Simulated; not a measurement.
A structure of ZrSe2 on ZrSe2 on ZrSe2 (ZrSe2 octahedral (1T); facing atoms over hollows or bridges) off equilibrium:

```xyz
9
Lattice="3.7550 0.0000 0.0000 -1.8775 3.2520 0.0000 0.0000 0.0000 33.6800" Properties=species:S:1:pos:R:3 pbc="T T T"
Se     1.8775     1.0840     9.0000
Zr     0.0000     0.0000    10.5800
Se     0.0000     2.1680    12.1600
Se     1.8775     1.0840    15.2600
Zr     0.0000     0.0000    16.8400
Se     0.0000     2.1680    18.4200
Se     1.8775     1.0840    21.5200
Zr     0.0000     0.0000    23.1000
Se     0.0000     2.1680    24.6800
```

Computed with PBE+D3(BJ) (plane waves to 420 eV, PAW). No spin–orbit coupling. Its k-point mesh 9×9×1, Fermi–Dirac width 0.01 eV. A dipole correction is on.

Task: What forces act on the atoms (eV/Å, in the order given)?

Result: 
```tsv
atom	Fx	Fy	Fz
Se1	0.000	0.000	-0.134
Zr2	0.000	0.000	0.051
Se3	0.000	0.000	0.189
Se4	0.000	0.000	-0.182
Zr5	0.000	0.000	0.000
Se6	0.000	0.000	0.182
Se7	0.000	0.000	-0.189
Zr8	0.000	0.000	-0.051
Se9	0.000	0.000	0.134
```
